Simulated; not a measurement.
Take ZrSe2 in the CdI2 type structure (space group P-3m1, No. 164; a = 3.660 Å, c = 5.841 Å; layered, stacked along the Cartesian z axis; Se at (1/3, 2/3, 0.275); relaxed with 0.1 eV smearing) as the base. This level makes the cell clearly too small, both in the layers and along the stacking, compared with measured ZrSe2. Axes: x lies along a and z along c of the hexagonal cell.

All numbers come from Kohn–Sham DFT with the PBEsol-D3(BJ) functional, run with PAW and 420 eV plane waves, without spin-orbit coupling.

Before the change:

Shortest interatomic distance: 2.656 Å

The change: the cell is compressed by 0.77 % along x with no lateral relaxation, atoms relaxed at fixed cell.

### Question
Estimate the effect on the energy relative to the base, shortest interatomic distance and stress.

### Answer
The energy goes up by 0.5 meV/atom; the shortest interatomic distance falls by 0.0045 Å, from 2.656 Å to 2.651 Å; the stress (xx, yy, zz, yz, xz, xy; compression positive) comes out as (0.9, 0.2, 0.1, -0.1, 0.0, 0.0) GPa.

The changed cell carries an imposed strain; the base is relaxed. No phonon test of stability was made. All final runs are without spin polarisation.
